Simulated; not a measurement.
Three (110) junctions of the zinc blende or diamond type, all on the lattice of Si.

Plane-wave PAW runs of the program at 420 eV without spin–orbit coupling: superlattices relaxed at PBE give the line-up of the potential, and HSE06 the edges of the strained bulks, on coarser meshes and at the points of PBE's edges. Conduction edges are the lowest valleys, and lattices are PBE's, which mostly lie over measured ones. Materials are held in the type named, stable or not, and perovskites are cubic and untilted by symmetry.

```json
[
 {"junction": "GaP less AlP", "valence offset (eV)": "+0.52", "conduction offset (eV)": "+0.54"},
 {"junction": "Si less GaP", "valence offset (eV)": "+0.39", "conduction offset (eV)": "-0.71"}
]
```

What does the direct junction give for Si less AlP, and how well does transitivity hold?

Valence +1.05 eV and conduction -0.03 eV. The two steps sum to +0.91 eV for the valence edge, so the direct junction departs by +0.14 eV. The bulk edges cancel in the sum, so the departure lies in the three line-ups (interface dipoles, layer thickness, mesh).
